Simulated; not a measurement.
Consider SnSe in the GeS type structure (space group Pnma, No. 62; a = 11.230 Å, b = 4.112 Å, c = 4.237 Å).

It is then changed as follows: every Se is replaced by S, then cell and atoms are relaxed.

Levels (PAW): PBEsol-D3(BJ) (420 eV, scalar-relativistic without spin-orbit coupling); r2SCAN (500 eV, scalar-relativistic without spin-orbit coupling); HSE06 (420 eV, no spin-orbit coupling).

One geometry, relaxed with PBEsol-D3(BJ), under each level:

```tsv
level	band gap	lowest conduction level above the VBM at special points
PBEsol-D3(BJ)	0.30 eV	Γ 0.30 eV; Y 0.74 eV; U 0.96 eV; Z 1.18 eV
r2SCAN	0.38 eV	Γ 0.38 eV; Y 0.91 eV; U 1.09 eV; Z 1.32 eV
HSE06	?	?
```

Q: Give the withheld HSE06 results.

A: 
- HSE06, band gap: 0.61 eV
- HSE06, lowest conduction level above the VBM at special points: Γ 0.61 eV; Y 1.08 eV; U 1.29 eV

Single points use the geometry relaxed with PBEsol-D3(BJ). The hybrid gap comes from the SCF mesh plus the semilocal run's edge points and a few special points and is an upper bound. Stability against distortions was not tested. The program warned that a D3 coordination switch lies within reach, so dispersion energies are less smooth here.
